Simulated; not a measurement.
Start of a relaxation of Cd(S,Se) alloy cell Cd2SSe (wurtzite start), prepared with a machine-learned potential:

```
CELL_PARAMETERS angstrom
      8.59705    -0.00020    -0.00015
     -0.00018     7.44513     0.00016
     -0.00012     0.00015     7.02200
ATOMIC_POSITIONS crystal
  Cd 0.00941 0.33818 0.99058
  Cd 0.49035 0.33962 0.00494
  Cd 0.25098 0.83446 0.98810
  Cd 0.74899 0.82123 0.99064
  Cd 0.25997 0.17151 0.51109
  Cd 0.74049 0.17284 0.49693
  Cd 0.49885 0.65394 0.51135
  Cd 0.00120 0.66813 0.51411
  Se 0.00252 0.33242 0.37331
  S  0.49765 0.33494 0.37162
  Se 0.25278 0.83466 0.37168
  Se 0.74730 0.83094 0.37332
  S  0.25206 0.16578 0.87647
  Se 0.74757 0.16837 0.87850
  S  0.49754 0.66496 0.87670
  S  0.00232 0.66803 0.87865
```

Calculation: PBE (plane waves to 420 eV, PAW). Spin–orbit coupling is left out. Its k-point mesh 3×4×4, Fermi–Dirac width 0.01 eV.

Held fixed: nothing of the cell; free forces relaxed under 0.03 eV/Å.

**Question.** What does it relax into, and how much energy is released?

**Answer.** The energy falls by 0.023 eV, and the end has space group P1.

```
CELL_PARAMETERS angstrom
      8.57951    -0.00147    -0.00019
     -0.00127     7.42426     0.00006
     -0.00015     0.00005     6.99057
ATOMIC_POSITIONS crystal
  Cd 0.00747 0.33790 0.99096
  Cd 0.49268 0.33751 0.00714
  Cd 0.25095 0.83618 0.99056
  Cd 0.74911 0.82171 0.99068
  Cd 0.25741 0.17096 0.50929
  Cd 0.74254 0.17086 0.49353
  Cd 0.49894 0.65537 0.50964
  Cd 0.00096 0.66950 0.50921
  Se 0.00244 0.33393 0.37442
  S  0.49747 0.33420 0.37583
  Se 0.25333 0.83492 0.37480
  Se 0.74679 0.82984 0.37389
  S  0.25248 0.16794 0.87723
  Se 0.74761 0.16755 0.87640
  S  0.49668 0.66323 0.87774
  S  0.00314 0.66841 0.87667
```
